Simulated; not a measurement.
Input and output of a relaxation of the atoms for Fe3Pt (P1, 4 atoms in the cell).

Method of the run: PBEsol, default PAW files made with PBE (plane waves).

The change in words: atoms moved at random; relax: default → atoms; relax.f_tol: default → 0.1 eV/Å. Reference geometry:
```
Fe3Pt
1.0
    3.73000     0.00000     0.00000
    0.00000     3.73000     0.00000
    0.00000     0.00000     3.73000
Fe Pt
3 1
Direct
  0.00000   0.50000   0.50000
  0.50000   0.00000   0.50000
  0.50000   0.50000   0.00000
  0.00000   0.00000   0.00000
```
Moments meant for the start (each program seeds them in its own way; μB, in the order of the atoms Fe Fe Fe Pt): 4.0 4.0 4.0 0.0.

Reference input (self-consistent single point, DFT, PBEsol, plane waves, default PAW files made with PBE): kpoints.mp_grid.grid = 6 6 6; hamiltonian.xc = pbesol; hamiltonian.pseudopotentials = {kind: paw} (the program's default PAW files); magnetization.spin_polarized = true; scf.occupations.method = gaussian; scf.occupations.width = 0.2 eV. This run's input differs from it in these lines:

Input:
```diff
@@ -7,6 +7,6 @@
   atoms:
-    - { symbol: Fe, position: [0.000000, 0.500000, 0.500000], spin: 4.0 }
-    - { symbol: Fe, position: [0.500000, 0.000000, 0.500000], spin: 4.0 }
-    - { symbol: Fe, position: [0.500000, 0.500000, 0.000000], spin: 4.0 }
-    - { symbol: Pt, position: [0.000000, 0.000000, 0.000000] }
+    - { symbol: Fe, position: [-0.002459, 0.502293, 0.498342], spin: 4.0 }
+    - { symbol: Fe, position: [0.504357, -0.002281, 0.504448], spin: 4.0 }
+    - { symbol: Fe, position: [0.508015, 0.500611, 0.006078], spin: 4.0 }
+    - { symbol: Pt, position: [-0.009914, -0.000624, -0.008869] }
 kpoints:
@@ -24,2 +24,4 @@
     width: 0.2
+relax:
+  f_tol: 0.1
 output:
```

Log, with long lists cut:

```
   [... SCF lines of the steps left out ...]
relax step   1: F+E_penalty+E_count = -25730.44285314 eV  Δ(F+E_penalty+E_count) = +0.000e0 eV  max|allowed force component| = 7.291e-1 eV/Å  Δτ_max = 0.0000 Å  (11 SCF iters, dr2 threshold 1.00e-4 eV, accepted)
relax step   2: F+E_penalty+E_count = -25730.47644538 eV  Δ(F+E_penalty+E_count) = -3.359e-2 eV  max|allowed force component| = 1.246e-1 eV/Å  Δτ_max = 0.0387 Å  (6 SCF iters, dr2 threshold 3.32e-5 eV, accepted)
relax step   3: F+E_penalty+E_count = -25730.47916456 eV  Δ(F+E_penalty+E_count) = -2.719e-3 eV  max|allowed force component| = 2.074e-3 eV/Å  Δτ_max = 0.0182 Å  (9 SCF iters, accepted)
the relaxation's final electronic state is not compared with the one that a single-point calculation of its input finds at the relaxed geometry …
Magnetization: 8.4794 μB (37.2397 up, 28.7603 down)
Absolute magnetization: 8.8071 μB (∫|ρ↑−ρ↓|, with the PAW one-centre terms)
Spin contamination: 0.1713 ħ² per cell (⟨S²⟩ above its minimum at these occupations)
Per-site moments (μB) at R_I (Å): [(2.734644227691533, 1.0878394303547931), (2.7345844715730654, 1.0877140881668987), (2.73460017004705, 1.0877140881668987), (0.38678608199318903, 1.0878394303547931)]
Free energy (F): -25730.479165 eV
Internal energy: -25730.385501 eV  (E = F + TS)
E sigma→0 (E₀):  -25730.432333 eV
Entropy (-TS):   -0.093663 eV (-23.416 meV/atom)
   [... lines left out ...]
Fermi energy:    18.827397 eV
   [... lines left out ...]
  atoms:
    - { symbol: Fe, position: [-3.561503399373803e-5, 0.49999656582049534, 0.5000256953323637] }
    - { symbol: Fe, position: [0.5000346556512312, -3.793991130585998e-5, 0.49993290732471257] }
    - { symbol: Fe, position: [0.49998897308685825, 0.5000196427441692, 0.00011254894808353226] }
    - { symbol: Pt, position: [1.098629590437554e-5, 2.0731346641474265e-5, -7.215160515973876e-5] }
```

The run converged. 

Summary of the result:
- Free energy E − TS (on the zero of these files): -25730.4792 eV
- Fermi level (on the code's own zero): 18.83 eV
- Pressure: -7.67 GPa
- Largest force (vector length): 0.002 eV/Å
- Size of the cell's spin moment: 8.48 μB
- Relaxation steps: 3

The starting cell comes from a database of published, mostly measured structures (it also holds non-ambient and calculated ones), without a prior relaxation at this level. For this run, on top of that: atoms moved at random. The magnetic order is the one reached from the typed start; others were not searched systematically. The program's pressure includes its estimate of the finite-basis (Pulay) stress.

Cost on one core of a shared machine: roughly 2 min.
